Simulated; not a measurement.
Input and output of a self-consistent single point for CdS (F-43m, 2 atoms in the cell) (unnamed code).

Method of the run: HSE06, default PAW files made with PBE (plane waves; the unnamed code).

```
CELL_PARAMETERS angstrom
      0.00000     3.01005     3.01005
      3.01005     0.00000     3.01005
      3.01005     3.01005     0.00000
ATOMIC_POSITIONS crystal
  Cd 0.00000 0.00000 0.00000
  S  0.25000 0.25000 0.25000
```

Reference input (self-consistent single point, DFT, HSE06, plane waves, default PAW files made with PBE): basis.ecutwfc = 420 eV; kpoints.mp_grid.grid = 8 8 8; hamiltonian.xc = hse06; hamiltonian.pseudopotentials = {kind: paw} (the program's default PAW files); scf.occupations.method = fixed. This run's input differs from it in these lines:

```diff
@@ -20,2 +20,4 @@
     method: fixed
+  exx:
+    singularity: none
 output:
```

Log, with long lists cut:

```
   [... inner SCF lines left out ...]
SCF 1 stopped early in 2 iterations: F = -9157.808397 eV  dr2 = 4.56e-5
Functional: x = pbe(κ = 0.804, μ = 0.2195149727645171) + 0.25 (exact − pbe) at short range (hse, ω = 0.20786987370883472 Å⁻¹), c = pbe(β = 0.06672455060314922); HSE06 as pw.x's `hse` composes it (authors' and Libxc's form: `xc: wpbeh`)
Exchange kernel: α = 0.2500, screened, ω = 0.2079 Å⁻¹ (finite q→0 limit …
SCF 2 stopped early in 6 iterations: F = -9162.153496 eV  dr2 = 1.66e-6
hybrid outer 1: dexx = +8.683e-3 eV, tail = 2.49e-5 eV
Exchange kernel: α = 0.2500, screened, ω = 0.2079 Å⁻¹ (finite q→0 limit …
SCF 3 converged in 4 iterations: F = -9162.153518 eV  dr2 = 1.21e-8
hybrid outer 2: dexx = +2.256e-7 eV, tail = 4.46e-8 eV, Δε = 2.37e-3 eV (about 1.20e-4 eV left of the loop's levels)
hybrid SCF converged: 2 outer / 10 inner (+2 warm-up), last move |dexx| = 2.26e-7 eV, tail = 4.46e-8 eV
Stability not checked (fock_operator)
Free energy (F): -9162.153519 eV
Frozen-core exchange: fock
Internal energy: -9162.153519 eV  (E = F + TS)
E sigma→0 (E₀):  -9162.153519 eV
Fermi energy:    5.017457 eV
--- Forces (eV/Å), atoms counted from 1 ---
  atom   1  Cd     0.00000000     0.00000000     0.00000000
  atom   2  S     -0.00000000     0.00000000    -0.00000000
--- Stress (GPa, compression-positive) ---
       -3.463030      -0.000000      -0.000000
       -0.000000      -3.463030       0.000000
        0.000000       0.000000      -3.463030
  P = ⅓ Tr σ = -3.4630 GPa (-34.630 kbar)
  The stress holds the Pulay correction. Without it, at fixed plane waves, as pw.x and ABINIT print it: P = -3.5614 GPa
```

The run converged, with 12 iterations in all over 3 SCF loops. Against the reference run the pressure stays at -3.46 GPa and the gap on the mesh stays at 1.921 eV.

The starting cell comes from a database of computed structures (which also holds hypothetical and non-ambient phases and stackings), without a prior relaxation at this level. Its lattice was rescaled by a random factor within 2.5 % of one. With a pressure of about -3 GPa the cell is away from its equilibrium volume at this level. The unnamed code's pressure includes its estimate of the finite-basis (Pulay) stress.

Cost on one core of a shared machine: roughly 3 min.

Keys are those of the unnamed code.
